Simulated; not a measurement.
System: rutile ZnF2. Method: LDA (plane waves, PAW).

Numerical settings: plane-wave cutoff 520 eV, 8×8×12 k mesh (along the axes of the cell as run), Fermi–Dirac smearing 0.01 eV, scalar-relativistic PAW data made under PBE.

Computed at the level's own relaxed cell.

Question: Give the computed c axis length, band gap, lattice parameter a, bulk modulus and volume per atom.

Answer: 
c axis length: 3.088 Å
band gap: 3.46 eV (direct)
lattice parameter a: 4.630 Å
bulk modulus: 128 GPa
volume per atom: 11.03 Å³/atom

Measured, for comparison: band gap 7.5 ± 0.5 eV (temperature not stated, midpoint of the printed range; as tabulated in Kurzydłowski et al. (2020), arXiv:1912.01850); lattice parameter c 3.134 Å, lattice constant a 4.704 Å (room temperature, not corrected to a static lattice; as tabulated in Kurzydłowski et al. (2020), arXiv:1912.01850). Computed (rounded) less measured: band gap not scored (a reference that its source doubts or gives as a wide range), lattice parameter c -1.5 %, lattice constant a -1.6 %. A static lattice is as a rule a little smaller and stiffer than an uncorrected measurement, which narrows the difference in the lattice parameter c, lattice constant a and would widen misses of the other sign.

Note: the bulk modulus comes from volumes at which shape and atoms were relaxed.

The program is an electronic-structure code.
